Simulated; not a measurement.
Base system: InPd in the CsCl type structure (space group Pm-3m, No. 221; a = 3.305 Å). Axes: x, y, z lie along the cube axes.

(Cell as relaxed with PBE.)

Levels (PAW): PBE (420 eV, no spin-orbit coupling); PBEsol (420 eV, no SOC).

Each level relaxes its own structure.

| base | PBE | PBEsol |
|---|---|---|
| volume per atom | 18.05 Å³ | 17.12 Å³ |
| lattice parameter a | 3.305 Å | 3.247 Å |
| band gap | zero | zero |

Perturbation: a free-standing slab of 4 layers (8 atoms, 2 a layer) is cut normal to [110], with 15 Å of vacuum and the in-plane cell held at bulk.

```json
[
 {"quantity": "shortest interatomic distance", "PBE": "2.743 Å", "PBEsol": "…"},
 {"quantity": "excess energy per area of both faces (slab less bulk energy over the cell's area: twice a surface energy) (uncertain by up to 0.09 J/m²)", "PBE": "1.4 J/m²", "PBEsol": "…"},
 {"quantity": "band gap", "PBE": "zero", "PBEsol": "…"}
]
```

Q: Predict the PBEsol column.

A: 
- shortest interatomic distance, PBEsol: 2.698 Å
- excess energy per area of both faces (slab less bulk energy over the cell's area: twice a surface energy) (uncertain by up to 0.09 J/m²), PBEsol: 1.9 J/m²
- band gap, PBEsol: zero

PBE's shortest interatomic distance lies 0.045 Å above PBEsol's (1.7 %); PBE's excess energy per area of both faces lies 0.45 J/m² below PBEsol's; the two agree on the band gap. Neither level is exact; PBEsol is the comparison here, not a measurement.

Slab and bulk use different k-meshes, which limits the precision of the excess energy. Whether these cells are dynamically stable was not tested. The final runs are not spin-polarised.
